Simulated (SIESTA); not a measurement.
Worked example: self-consistent single point of Sr₂Sb (I4/mmm, 6 atoms in the cell) in SIESTA.

Method: GGA PBEsol with spin-orbit coupling, numerical atomic orbitals DZP, PseudoDojo PBEsol fully relativistic norm-conserving potentials (rewritten from UPF to PSML) (SIESTA).

```xyz
6
Lattice="-2.5296 2.5296 8.9255 2.5296 -2.5296 8.9255 2.5296 2.5296 -8.9255" Properties=species:S:1:pos:R:3 pbc="T T T"
Sr     2.5296     0.0000     0.0000
Sr     0.0000     2.5296     0.0000
Sr     0.0000     0.0000     5.7464
Sr     0.0000     0.0000    12.1046
Sb     0.0000     0.0000     2.4040
Sb     0.0000     0.0000    15.4470
```

Reference input (self-consistent single point, DFT, GGA PBEsol, numerical atomic orbitals DZP, PseudoDojo PBEsol standard norm-conserving potentials (rewritten from UPF to PSML)): XC.functional = GGA; XC.authors = PBEsol; potentials = PseudoDojo PBEsol standard; PAO.BasisSize = DZP; PAO.EnergyShift = 0.01 Ry; MeshCutoff = 300 Ry; kgrid.MonkhorstPack = 4 4 4; OccupationFunction = FD; ElectronicTemperature = 100 meV; MaxSCFIterations = 150; SCF.Mixer.Method = Broyden; SCF.Mixer.Weight = 0.1. This run's input differs from it in these lines:

```diff
@@ -1,2 +1,2 @@
-# files in the folder: Sr.psml Sb.psml (PseudoDojo PBEsol standard)
+# files in the folder: Sr.psml Sb.psml (PseudoDojo PBEsol fully relativistic)
 SystemName  Sr2Sb
@@ -38,2 +38,11 @@
 ElectronicTemperature        100.0 meV
+Spin                         spin-orbit
+%block DM.InitSpin
+  1 0.00 0.00 0.00
+  2 0.00 0.00 0.00
+  3 0.00 0.00 0.00
+  4 0.00 0.00 0.00
+  5 0.00 0.00 0.00
+  6 0.00 0.00 0.00
+%endblock DM.InitSpin
```

Log, with long lists cut:

```
        iscf     Eharris(eV)        E_KS(eV)     FreeEng(eV)     dDmax    Ef(eV) dHmax(eV)
   scf:    1    -8642.100123    -8654.940898    -8654.969874  0.743565 -3.241351  3.138448
     spin moment: {S} , |S| = {    0.00000    0.00000    0.00000 }     0.00000
   scf:    2    -8655.470529    -8655.209617    -8655.238648  0.010791 -3.256564  2.663011
     spin moment: {S} , |S| = {    0.00000    0.00000    0.00000 }     0.00000
   scf:    3    -8656.079176    -8655.730551    -8655.761689  0.042850 -3.293718  0.985605
     spin moment: {S} , |S| = {    0.00000    0.00000   -0.00000 }     0.00000
   [... lines left out ...]
     spin moment: {S} , |S| = {    0.00000    0.00000    0.00000 }     0.00000
   scf:   13    -8655.777272    -8655.777270    -8655.809893  0.000013 -3.278295  0.000275
     spin moment: {S} , |S| = {   -0.00000    0.00000    0.00000 }     0.00000
   scf:   14    -8655.777271    -8655.777270    -8655.809893  0.000012 -3.278276  0.000245
     spin moment: {S} , |S| = {    0.00000   -0.00000    0.00000 }     0.00000
   scf:   15    -8655.777271    -8655.777270    -8655.809893  0.000010 -3.278260  0.000220
     spin moment: {S} , |S| = {    0.00000   -0.00000    0.00000 }     0.00000
SCF Convergence by DM+H criterion
max |DM_out - DM_in|         :     0.0000098750
max |H_out - H_in|      (eV) :     0.0002199637
SCF cycle converged after 15 iterations

Using DM_out to compute the final energy and forces

siesta: E_KS(eV) =            -8655.7773

siesta: E_KS - E_eggbox =     -8655.7773

siesta: Atomic forces (eV/Ang):
     1    0.000000    0.000000    0.000000
     2   -0.000000   -0.000000   -0.000000
     3   -0.000031   -0.000031   -0.082587
     4    0.000031    0.000031    0.082587
     5   -0.000095   -0.000095   -0.192403
     6    0.000095    0.000095    0.192403
   Tot   -0.000000   -0.000000    0.000000
   Max    0.192403
   Res    0.069793    sqrt( Sum f_i^2 / 3N )
   Max    0.192403    constrained

   [... lines left out ...]
siesta: FreeEng =     -8655.809893
siesta: Cell volume =        228.457481 Ang**3
siesta:          17.99562108         10.90170888  kBar
   [... lines left out ...]
     3     0.445253    9.554747    0.000000    0.000000    0.000000    0.000000  Sr
     4     0.445253    9.554747    0.000000    0.000000    0.000000    0.000000  Sr
     5    -0.755522   15.755522    0.000000   -0.000000   -0.000000    0.000000  Sb
     6    -0.755522   15.755522    0.000000   -0.000000   -0.000000   -0.000000  Sb
 Total    -0.000000                0.000000    0.000000   -0.000000    0.000000
```

The run converged in 15 iterations. Against the reference run the pressure stays at 1.80 GPa and the largest force goes from 0.183 to 0.192 eV/Å. The full log also holds: “initDM: WARNING: atom 1 has a closed-shell and cannot be polarized”. The full log also holds: “initDM: WARNING: atom 2 has a closed-shell and cannot be polarized”.

The starting cell comes from a database of computed structures (which also holds hypothetical and non-ambient phases and stackings), without a prior relaxation at this level. Its lattice was rescaled by a random factor within 2.5 % of one. Values carry the incompleteness of an atom-centred basis. The run gives no clean gap (levels at the Fermi energy touch, overlap or are partly filled at this smearing), which alone does not show that the compound is a metal.

Cost on one core of a shared machine: roughly 70 s.
